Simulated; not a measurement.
Starting structure for a constructed model of the (111) surface of fcc Ir, a layer of Si in place of the third plane (bottom of the slab: a bare face, its two planes held).

```
CELL_PARAMETERS angstrom
      2.73720     0.00000     0.00000
     -1.36860     2.37048     0.00000
      0.00000     0.00000    27.00000
ATOMIC_POSITIONS crystal
  Ir 0.33333 0.66667 0.29973
  Ir 0.66667 0.33333 0.38250
  Ir 0.00000 0.00000 0.46528
  Si 0.33333 0.66667 0.54139
  Ir 0.66667 0.33333 0.61750
  Ir 0.00000 0.00000 0.70027
```

Level of theory: PBE (plane waves to 420 eV, PAW).

Set-up: 6 atoms, 10.8 Å thick at the start with caps and adatoms (thin: gaps and levels are the slab's own); mesh 16x16x1; 0.1 eV smearing; dipole correction on; 2 atoms held, the rest relaxed; start symmetry kept, larger cells not searched; no spin, no spin-orbit, no U. Held atoms (counted from 1): 1, 2.

**Question.** Which atoms move most when this structure relaxes, how far, and what energy is gained?

**Answer.** the energy falls by 0.25 eV. In PBE it lies 0.59 eV a 1x1 cell over the lowest computed structure of the same composition (a layer of Si in place of the second plane). Moves over a fifth of the largest (Å, atoms counted from 1):

```json
[
 {"atom": "Ir5", "Δx": "0.00", "Δy": "0.00", "Δz": "-0.23"},
 {"atom": "Ir6", "Δx": "0.00", "Δy": "0.00", "Δz": "-0.17"},
 {"atom": "Ir3", "Δx": "0.00", "Δy": "0.00", "Δz": "0.08"},
 {"atom": "Si4", "Δx": "0.00", "Δy": "0.00", "Δz": "-0.06"}
]
```

Path of the relaxation:

```
step  E − E_final (eV)  largest force component (eV/Å)
----  ----------------  ------------------------------
1                0.247                           1.497
2                0.007                           0.223
3                0.005                           0.188
4                0.000                           0.008
5                0.000                           0.009
```
